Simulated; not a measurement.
Step 1 of the relaxation of F on the S site (broken-bond start) in zinc-blende ZnS, charge +1: positions (Å) and forces (eV/Å). The numbers are results of PBE, PAW (plane waves to 420 eV), not measurements. 2×2×2 shifted k-points, no spin polarisation. The relaxation began from the geometry relaxed at the charge before, with small random moves. Other starts of this defect can end lower.

```
64
Lattice="10.8872 0.0000 0.0000 0.0000 0.0000 -10.8872 0.0000 10.8872 0.0000" Properties=species:S:1:pos:R:3:forces:R:3 pbc="T T T"
Zn    -0.0036     0.0032     0.0030    0.1500   -0.0788    0.1195
Zn     0.0564     2.7693    -2.6737   -0.7507   -0.6153   -0.6923
Zn     2.7346     2.7672     0.0078    0.2710   -0.2860    0.1832
Zn     2.7161     0.0046    -2.7221    0.0130   -0.1143   -0.0238
F      1.6164     4.3439    -1.0784   -0.2895   -0.3432   -0.4184
S      1.3702     1.4004    -4.0789   -0.0428    0.1313    0.4302
S      4.0427     1.4035    -1.3892   -0.0315    0.0518    0.1435
S      4.0850     4.0844    -4.0694   -0.3688   -0.0294    0.3168
Zn     0.0402     5.4632    -0.0127   -0.2621    0.2098    0.2879
Zn     0.0072     8.1723    -2.7153   -0.0384    0.1427   -0.0097
Zn     2.7230     8.1804     0.0119   -0.0168    0.0391    0.0590
Zn     2.7253     5.4152    -2.6375    0.1877    0.3588   -0.5369
S      1.3625     9.5289    -1.3582   -0.0055    0.0589    0.0375
S      1.3236     6.7904    -4.0467    0.3355   -0.3471    0.1695
S      4.0452     6.7956    -1.3501    0.2334   -0.0078    0.1643
S      4.0837     9.5237    -4.0689   -0.0801    0.0400   -0.0038
Zn     0.0000     0.0015    -5.4351   -0.1346   -0.0517   -0.0528
Zn    -0.0018     2.7205    -8.1560    0.0280    0.0702    0.0141
Zn     2.7191     2.7232    -5.4286    0.1520    0.0981   -0.2188
Zn     2.7138     0.0208    -8.1652    0.1229   -0.0287   -0.0053
S      1.3658     4.0833    -6.7931   -0.0572    0.0321    0.0058
S      1.3860     1.4156    -9.5491   -0.2860   -0.0841   -0.1451
S      4.0761     1.3662    -6.7991    0.0411    0.0389    0.0443
S      4.0811     4.0660    -9.5409   -0.0306    0.3677    0.0986
Zn     0.0008     5.4440    -5.4314   -0.0690   -0.0183   -0.1201
Zn     0.0061     8.1691    -8.1608   -0.0374   -0.0542   -0.0304
Zn     2.7128     8.1610    -5.4199    0.0784   -0.0376   -0.0043
Zn     2.7249     5.4536    -8.1533    0.0830   -0.1000    0.0628
S      1.3702     9.5284    -6.8007   -0.0471    0.0629    0.0426
S      1.3695     6.7692    -9.5361    0.0847    0.2493    0.0244
S      4.0844     6.8129    -6.7913   -0.0474   -0.0709    0.0026
S      4.0889     9.5413    -9.5176   -0.1066   -0.0337   -0.0529
Zn     5.4329     0.0126     0.0004   -0.0131    0.0368    0.0157
Zn     5.4533     2.7279    -2.7152    0.0970   -0.0002   -0.0473
Zn     8.1701     2.7271    -0.0014   -0.0647   -0.0805   -0.0020
Zn     8.1623     0.0046    -2.7147   -0.0272   -0.0893   -0.1482
S      6.8071     4.0842    -1.3481    0.0116    0.0254   -0.0653
S      6.8065     1.3582    -4.0763    0.0110    0.0802    0.0257
S      9.5634     1.3594    -1.3663    0.1532    0.4636    0.1032
S      9.4968     4.0842    -4.0585    0.6910   -0.0019    0.2346
Zn     5.4518     5.4458     0.0132    0.0007    0.0459   -0.0263
Zn     5.4445     8.1638    -2.7158   -0.0512   -0.0487   -0.0312
Zn     8.1759     8.1600     0.0005    0.0367   -0.0523    0.0413
Zn     8.1734     5.4387    -2.7220   -0.2456    0.0837    0.0912
S      6.8021     9.5198    -1.3524    0.0414    0.0942    0.0026
S      6.8012     6.8010    -4.0677    0.0624    0.0164   -0.0082
S      9.5699     6.7729    -1.3909   -0.0297   -0.0358    0.1842
S      9.5283     9.5234    -4.0716    0.0341    0.0826    0.0046
Zn     5.4433     0.0004    -5.4347   -0.0116   -0.0225   -0.0662
Zn     5.4390     2.7303    -8.1676    0.0340   -0.1390    0.0658
Zn     8.1670     2.7312    -5.4405   -0.1314   -0.1944   -0.0881
Zn     8.1628     0.0050    -8.1676   -0.0312   -0.0300    0.0661
S      6.8012     4.0931    -6.8059    0.0721   -0.0341    0.0269
S      6.8057     1.3642    -9.5254    0.0188    0.0596   -0.0799
S      9.5291     1.3669    -6.7982    0.0125    0.0120   -0.0214
S      9.5664     4.0826    -9.5808    0.0888   -0.0319    0.0715
Zn     5.4408     5.4420    -5.4212    0.0369    0.1534   -0.1153
Zn     5.4427     8.1658    -8.1599    0.0307    0.0565    0.0461
Zn     8.1692     8.1662    -5.4371   -0.0710    0.0084   -0.0428
Zn     8.1794     5.4420    -8.1723    0.0270    0.0441   -0.0199
S      6.8043     9.5323    -6.8015    0.0273   -0.0254    0.0304
S      6.8096     6.8090    -9.5177    0.0149   -0.0424   -0.0864
S      9.5308     6.8071    -6.8034    0.0197   -0.0715    0.0154
S      9.5286     9.5301    -9.5205    0.0766   -0.0137   -0.0684
```

The cell's energy here lies 0.47 eV above the relaxed end, reached after 7 steps.
